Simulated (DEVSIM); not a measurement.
System: Al/HfO2/SiO2/p-Si capacitor, at 300 K.

Layer 1 from the left is HfO2, thickness (nm) 28.0. Layer 2 from the left is SiO2, thickness (nm) 0.650. Layer 3 from the left is Si, thickness (nm) 1400, Na (cm⁻³) 1.7e17.

Metal gate on the left, work function 4.1 eV. Fixed charge at the semiconductor interface 0 cm⁻² (in units of +e); interface traps 2.7e12 cm⁻² eV⁻¹, uniform in energy, neutral level at 0.5 of the gap above the valence band.

The device is made up for the run: typed textbook-type constants, with dimensions and the other settings drawn at random. Values at 300 K.

HfO2: gap (eV) 5.7, affinity (eV) 2.5, permittivity 22. SiO2: gap (eV) 9, affinity (eV) 0.9, permittivity 3.9. Si: gap (eV) 1.124, affinity (eV) 4.05, permittivity 11.7, Nc (cm⁻³) 2.86e19, Nv (cm⁻³) 3.1e19.

DEVSIM, 1D Poisson equation in equilibrium, Boltzmann statistics, complete ionisation; no quantum confinement or tunnelling. Metal contacts follow the ideal Schottky-Mott rule: no Fermi-level pinning, no interface dipoles.

Task: What does the simulation give for the flat-band voltage, the minimum of the low-frequency capacitance?

Result: flat-band voltage -1.24 V; minimum of the low-frequency capacitance 0.297 μF/cm².
